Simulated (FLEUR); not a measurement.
# Several settings converged on ZnTe (R3m, 2 atoms in the cell)

```xyz
2
Lattice="0.0000 3.0408 3.0408 3.0408 0.0000 3.0408 3.0408 3.0408 0.0000" Properties=species:S:1:pos:R:3 pbc="T T T"
Zn     0.0289     0.0289     0.0289
Te     1.5204     1.5204     1.5204
```

Base method: PBE, all-electron FLAPW (FLEUR), scalar-relativistic valence run with FLEUR.

Base settings: Kmax = 3.5 1/bohr; GmaxXC = 12.2 1/bohr; xcFunctional = pbe; jspins = 1; l_soc = F; mode = hist; fermiSmearingEnergy = 0.00183747 Htr; mesh (inpgen div1-3) = 3 3 3; inpgen gamma flag = false; Gmax = 12.2 1/bohr.

Core times come from one kind of shared machine, to one figure; runs under 30 s give none.

**Shifted k-point meshes**

Only quantities that move along the ladder and can be compared are tabulated.

```csv
kpt_div,free energy less the last step's (meV/atom),largest difference of a force vector from the last step's (eV/Å),core time / last (rough)
2 2 2,33.30,0.509,–
4 4 4,-0.32,0.032,–
6 6 6,-0.04,0.002,0.05
8 8 8,-0.39,0.000,0.07
10 10 10,-0.37,0.000,0.1
12 12 12,-0.15,0.000,0.2
20 20 20,0.00,0.000,1
```

Coarsest kpt_div that holds the forces within 0.005 eV/Å of the last step, with all finer ones: 6 6 6, at about 0.05 of the last step's time; the step before is off by 0.032 eV/Å.

Coarsest kpt_div that holds the free energy within 1 meV/atom of the last step, with all finer ones: 4 4 4; the step before is off by 33 meV/atom.

**The width of Fermi-Dirac smearing**

The mesh stays at the base's, so the ladder's end is converged at best in this setting alone.

Only quantities that move along the ladder and can be compared are tabulated; the gap is left out on so coarse a mesh.

| fermiSmearingEnergy | free energy less the last step's (meV/atom) | largest difference of a force vector from the last step's (eV/Å) |
|---|---|---|
| 0.0367493 Htr | -474.99 | 0.041 |
| 0.0183747 Htr | -57.27 | 0.018 |
| 0.00734986 Htr | -1.29 | 0.002 |
| 0.00367493 Htr | -0.02 | 0.000 |
| 0.00073499 Htr | 0.00 | 0.000 |

Widest fermiSmearingEnergy that holds the free energy within 2 meV/atom of the last step, with all finer ones: 0.00734986 Htr; the step before is off by 57 meV/atom.

Widest fermiSmearingEnergy that holds the forces within 0.02 eV/Å of the last step, with all finer ones: 0.0183747 Htr; the step before is off by 0.041 eV/Å.

On the base run: the starting cell has typed, rounded lattice constants, without a prior relaxation at this level. Its lattice was rescaled by up to half a per cent. One atom was moved a little off its site on purpose. Values depend on the basis (sphere radii, cutoffs, local orbitals), which need not be converged.
